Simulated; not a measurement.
The parent structure is a 16-atom supercell of TiAl (space group P4/mmm, No. 123; a = 2.824 Å, c = 4.071 Å) at its relaxed geometry.

(Cell as relaxed with PBE.)

Levels (PAW): PBE (420 eV, without spin-orbit coupling); r2SCAN (500 eV, no SOC).

Each level relaxes its own structure.

One thing is altered: one Al atom is replaced by Tl, atoms relaxed at fixed cell, starting from a slightly rattled geometry.

```csv
quantity,PBE,r2SCAN
largest displacement of a host atom from its site in the perfect cell,0.10 Å,0.10 Å
pressure,3.0 GPa,3.0 GPa
```

The two agree on the largest displacement of a host atom from its site in the perfect cell and pressure. Neither level is exact; r2SCAN is the comparison here, not a measurement.

The cell is small, so the values are those of an ordered compound at a high defect concentration; dilute-limit values will differ. The final runs are not spin-polarised.
